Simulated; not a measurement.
**PBE against r2SCAN: Te, biaxial strain +3.84 %, plane normal [001], relaxed out of plane**

The reference is Te (space group P3_121, No. 152; a = 4.5211 Å, c = 5.9549 Å; made of chains). Axes: x lies along a and z along c of the hexagonal cell.

(Cell as relaxed with PBE.)

Levels (PAW, earlier PAW set): PBE (420 eV, scalar-relativistic without spin-orbit coupling); r2SCAN (500 eV, no SOC).

Each level relaxes its own structure.

```tsv
base	PBE	r2SCAN
volume per atom	35.14 Å³	36.44 Å³
lattice parameter a	4.521 Å	4.624 Å
band gap	0.23 eV	0.54 eV
```

It is then changed as follows: tensile biaxial strain of 3.84 % in the plane normal to [001], as in epitaxy on a mismatched substrate; the out-of-plane cell vector and the atoms relax.

```csv
quantity,PBE,r2SCAN
smallest direct gap,0.55 eV,___
shift of the gap caused by the change,+0.26 eV,___
out-of-plane strain,-2.14 %,___
band gap,0.49 eV,___
```

Question: What does r2SCAN give?

Answer: 
- smallest direct gap, r2SCAN: 0.95 eV
- shift of the gap caused by the change, r2SCAN: +0.29 eV
- out-of-plane strain, r2SCAN: -1.96 %
- band gap, r2SCAN: 0.83 eV

PBE's smallest direct gap lies 0.40 eV below r2SCAN's; PBE's shift of the gap caused by the change lies 0.03 eV below r2SCAN's; PBE's out-of-plane strain lies 0.18 % below r2SCAN's; PBE's band gap lies 0.34 eV below r2SCAN's. Neither level is exact; r2SCAN is the comparison here, not a measurement.

Spin-orbit coupling, missing from the scalar runs, can matter with Te. Whether these cells are dynamically stable was not tested. No dispersion term is included, though the crystal is made of layers, chains or molecules, so its spacings can come out too wide. The zero or small gap of Te can change with the level of theory.
